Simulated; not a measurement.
**Ta, response to strain**

The reference is Ta in the bcc (W type) structure (space group Im-3m, No. 229; a = 3.282 Å; relaxed with 0.1 eV smearing). Axes: x, y, z lie along the cube axes.

Strains are applied to the cell and any free atomic positions relax.

Method: PBEsol, no SOC.

Candidates:
(a) tensor shear ε_xy = +0.86 %
(b) tensor shear ε_xy = +1.71 %
(c) tensor shear ε_xy = +1.43 %
(d) tensor shear ε_xy = +1.14 %

Notes on the quantities. energy relative to the base: free energy F.

### Question
Order them by energy relative to the base, lowest first.

### Answer
(a) tensor shear ε_xy = +0.86 % (+1.2 meV/atom), (d) tensor shear ε_xy = +1.14 % (+2.1 meV/atom), (c) tensor shear ε_xy = +1.43 % (+3.3 meV/atom), (b) tensor shear ε_xy = +1.71 % (+4.7 meV/atom)

Whether these cells are dynamically stable was not tested. The final runs are not spin-polarised.
